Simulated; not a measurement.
**How the lattice parameter a of SiF₄ (I-43m, No. 217, 5 atoms in the cell) moves with the method**

No measured value is used here.

**Question.** Put these levels in order of the lattice parameter a that they give for SiF₄ (I-43m, No. 217, 5 atoms in the cell), smallest first: PBE, r²SCAN, r²SCAN+rVV10.

**Answer.** r²SCAN+rVV10 (5.242 Å), r²SCAN (5.367 Å), PBE (5.812 Å)

PBE, r²SCAN+rVV10, r²SCAN: the relaxation could not lower the start's symmetry, so the cell can be a saddle point above a distorted one. Cutoffs differ between the levels. The program's density-functional and Hartree–Fock values are scalar-relativistic unless marked +SOC, with PAW data made under PBE.
